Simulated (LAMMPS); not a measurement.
Molecular dynamics of a melt of Ni (fcc), 500 atoms, cooled from 2590 K to 300 K at 1e+14 K/s, at zero pressure.

All values are model results, not measurements: classical MD, pair style meam, file MoCoNiVFeAlCr_2nn.meam, run in LAMMPS.

### Question
Predict the density, the energy above the crystal at 0 K, the coordination number, the most common Ni-Ni-Ni angle, the enthalpy per atom.

### Answer
density: 8.52 g/cm³ (one sample); energy above the crystal at 0 K: 0.158 eV/atom; coordination number: 11.8 (counted to 3.06 Å); most common Ni-Ni-Ni angle: in the 3° bin centred on 58.5° (mean of all 97°); enthalpy per atom: -4.210 eV (one sample).

The sample ended partly crystallised, so these values are not those of a pure glass. Caution: the cell keeps the atom count and shape of the starting crystal, which eases freezing.
